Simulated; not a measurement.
Consider this model of amorphous Ga$_{15}$Sb$_{35}$.

```xyz
50
Lattice="12.3866 -0.3357 -0.7177 -0.3357 9.7543 0.5397 -0.7177 0.5397 10.6413" Properties=species:S:1:pos:R:3 pbc="T T T"
Ga     8.0302     3.3785     9.4718
Ga     7.5490     5.9055     7.9122
Ga     9.0388     8.4123    10.0998
Ga    10.9608     9.0051     4.1999
Ga     7.2029     3.7434     6.4738
Ga    11.5665     1.8739     1.9189
Ga     5.2421     0.5418     6.7397
Ga     1.9823     7.9949     2.9519
Ga     0.0189     7.3114     6.0200
Ga     2.8575     9.6382     0.4326
Ga     1.1503     3.4094     9.2988
Ga    10.1191     1.4266     4.4646
Ga     5.8130     0.6649     0.2676
Ga     6.2989     3.4214     1.1701
Ga    10.6727     0.6043     8.2071
Sb     7.0504     8.2729     6.2632
Sb     2.9746     3.4997     5.8551
Sb     3.6562     7.7972     8.4770
Sb     2.6393     8.6592     5.5426
Sb    -0.1148     9.7589     7.7317
Sb    10.6872     3.4132     8.2093
Sb     9.7286     5.1064     5.5116
Sb     5.5657     5.9458     9.7625
Sb     5.2042     8.7734     3.9902
Sb     7.5823     1.1645     2.5059
Sb     5.3141     3.1364     8.7227
Sb     9.9417     7.2927     7.5470
Sb     3.4841     7.0804     0.8247
Sb     4.8022     6.1840     5.9241
Sb     8.4730     1.2027     6.6654
Sb    -0.0239     7.4739    10.0216
Sb     8.6435     7.4718     3.9490
Sb    11.6638     7.8229     1.7149
Sb     6.3722     7.3609     1.6254
Sb     0.6798     0.8237     0.4913
Sb    -0.2433     3.4364     6.2601
Sb     2.8187     5.2387     3.4695
Sb     9.4519     5.0993     0.2961
Sb     1.3561     1.3517     4.3600
Sb     3.4990     1.3352     2.2887
Sb     1.4458     5.9135     8.0193
Sb     5.4817     2.4093     4.6137
Sb     9.2240     3.6746     2.8632
Sb     6.5218     5.0838     3.5315
Sb     3.4399     3.8362     0.8889
Sb     2.7074     1.4038     8.0344
Sb     6.3586     9.4578     9.6258
Sb    -0.1974     5.4238     3.9019
Sb    -0.1524     4.4907     0.9392
Sb     9.4728     0.6621     0.2771
```

All values below come from PBE-D3(BJ), scalar-relativistic without spin-orbit coupling (plane waves to 420 eV, PAW).

It comes from a melt-quench run on a machine-learned potential (CHGNet), relaxed afterwards by DFT. The hot cell started wider than the set density and was brought back towards it in steps. It is the lowest in DFT energy of 3 quenches. It is a model cell: composition and starting density were chosen by hand, and all elements were melted together. The geometry includes D3(BJ) dispersion. Its density started from a set value of 5.97 and ended at 6.91 g/cm³, which is denser than both crystalline GaSb and crystalline Sb. The cell has thus collapsed to a dense, gapless, liquid-like packing, and its coordination numbers are likely too high for a real amorphous film, where Ga is mostly fourfold. The quench (nominally 53 K/ps over its main leg) was far faster than any real one, so the model tends to hold more defects than a real film. Values belong to this one cell and scatter from quench to quench. Volume and shape were free in the relaxation. Stress components on the final sampling reach 1.6 GPa. On a 2×2×2 Γ-centred mesh force components of up to 0.31 eV/Å stay, since the relaxation ran on one k-point at (1/4, 1/4, 1/4).

Bonds are counted up to Ga-Ga 2.84 Å, Ga-Sb 3.14 Å, Sb-Sb 3.38 Å.

Problem. Give the coordination numbers, mean bond lengths and angles.

Solution. 
```yaml
Mean coordination of Ga: 4.73 (6 with 4, 7 with 5, 2 with 6)
Mean coordination of Sb: 5.80 (2 with 4, 11 with 5, 14 with 6, 8 with 7)
Mean Sb-Sb bond: 3.112 Å (spread 0.130 Å, 71 counted)
Mean Ga-Sb bond: 2.879 Å (spread 0.102 Å, 61 counted)
Mean Ga-Ga bond: 2.681 Å (spread 0.061 Å, 5 counted)
Bond angle at Ga: mean 104.9°, spread 25.1°
Bond angle at Sb: mean 102.3°, spread 30.0°
```
